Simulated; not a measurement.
Starting geometry of a relaxation of a model of amorphous silicon oxide (Si₂₄O₄₇), as a machine-learned potential (CHGNet) and a short ab initio anneal left it, thermal displacements included (the thermostat lags, so the frame can be far hotter than the set 300 K). It is a model cell: composition and starting density were chosen by hand, and all elements were melted together. Formal charges leave 2 electrons over.

```
CELL_PARAMETERS angstrom
     10.10334     0.00000     0.00000
      0.00000    10.10334     0.00000
      0.00000     0.00000    10.10334
ATOMIC_POSITIONS crystal
  Si 0.44504 0.52235 0.18144
  Si 0.91718 0.39048 0.08227
  Si 0.86850 0.94585 0.96153
  Si 0.95739 0.00974 0.49695
  Si 0.82342 0.92027 0.26256
  Si 0.27278 0.42854 0.70016
  Si 0.35363 0.01363 0.75764
  Si 0.56529 0.75657 0.34713
  Si 0.24058 0.73817 0.08674
  Si 0.60850 0.69541 0.62599
  Si 0.58799 0.06899 0.92637
  Si 0.13585 0.27243 0.46026
  Si 0.76883 0.24754 0.53591
  Si 0.47868 0.24006 0.58583
  Si 0.62397 0.36547 0.01573
  Si 0.77367 0.21951 0.23096
  Si 0.43766 0.96074 0.17435
  Si 0.33946 0.70165 0.77813
  Si 0.38066 0.24579 0.29232
  Si 0.12692 0.10143 0.93005
  Si 0.16243 0.32515 0.94898
  Si 0.83538 0.52575 0.62258
  Si 0.91212 0.46899 0.35603
  Si 0.88162 0.79864 0.69745
  O  0.34741 0.63952 0.17289
  O  0.65956 0.30946 0.16648
  O  0.00699 0.00577 0.95404
  O  0.52776 0.73885 0.49876
  O  0.06572 0.13306 0.49987
  O  0.93684 0.64569 0.67465
  O  0.51377 0.01506 0.79513
  O  0.72627 0.80185 0.64847
  O  0.85849 0.36050 0.61261
  O  0.27834 0.58718 0.68426
  O  0.53030 0.98035 0.05210
  O  0.23111 0.20358 0.33489
  O  0.89589 0.50783 0.20214
  O  0.26681 0.04242 0.87865
  O  0.43156 0.11497 0.21640
  O  0.26933 0.40718 0.86571
  O  0.98543 0.90521 0.62541
  O  0.75226 0.04423 0.93516
  O  0.05557 0.41571 0.03369
  O  0.06733 0.23633 0.83974
  O  0.47314 0.87797 0.30573
  O  0.76471 0.42375 0.98796
  O  0.85955 0.88805 0.11844
  O  0.37850 0.11621 0.62293
  O  0.68763 0.55744 0.64839
  O  0.82558 0.08835 0.53476
  O  0.36347 0.37972 0.20755
  O  0.52410 0.49236 0.04875
  O  0.50736 0.69380 0.75060
  O  0.72315 0.81261 0.32260
  O  0.86437 0.83525 0.85017
  O  0.47005 0.26566 0.42251
  O  0.18176 0.19062 0.05010
  O  0.92481 0.24361 0.16238
  O  0.74603 0.07275 0.27023
  O  0.55458 0.23010 0.94251
  O  0.30331 0.89595 0.11967
  O  0.86352 0.57023 0.46363
  O  0.55330 0.60614 0.30134
  O  0.30296 0.86628 0.70896
  O  0.93756 0.92066 0.37175
  O  0.05990 0.40266 0.39417
  O  0.63257 0.23571 0.62048
  O  0.78222 0.31738 0.37424
  O  0.28301 0.69686 0.92196
  O  0.41062 0.36972 0.64371
  O  0.16274 0.35669 0.60671
```

The numbers are results of PBE, scalar-relativistic without spin-orbit coupling (plane waves to 420 eV, PAW), not measurements. Sampling: the zone centre alone; Fermi-Dirac width 0.02 eV; no spin polarisation. The cell may change its volume and shape.

Bonds are counted up to Si-Si 2.60 Å, Si-O 1.98 Å, O-O 1.58 Å. Two cations that share two anions don't count as bonded, nor two that share one unless they lie closer than Si-Si 2.38 Å.

**Question.** What does the relaxation do?

**Answer.** The energy falls by 155 meV/atom in 20 steps, and the largest force component goes from 5.56 to 0.022 eV/Å. The calculation finished and met its thresholds. The volume changes by +6.6 %, to 1099.9 Å³ (the energy change holds a step of up to some meV/atom where a fresh plane-wave basis is taken at the new cell). Stress components of up to 0.0 GPa stay. Mean coordination at one set of cut-offs (metal atoms count anions alone where O, N, F or Cl are present): Si 3.92 to 3.96, O 2.00 to 2.02. A later run seeded with moments lost them.

**Question.** Which 12 atoms move most, and how (Å, apart from the cell's own change and a common shift)?

**Answer.** 
```tsv
atom	dx	dy	dz
O64	0.63	-0.04	-0.28
O25	-0.13	-0.29	-0.58
O43	-0.35	-0.01	-0.52
O40	-0.38	0.19	-0.36
Si21	-0.35	0.06	-0.41
O66	-0.19	-0.46	-0.13
O57	0.03	0.29	-0.42
O58	-0.48	0.01	-0.12
O60	0.45	-0.05	0.10
O69	0.28	0.27	-0.26
O49	-0.02	0.00	-0.45
Si4	-0.22	0.14	0.36
```
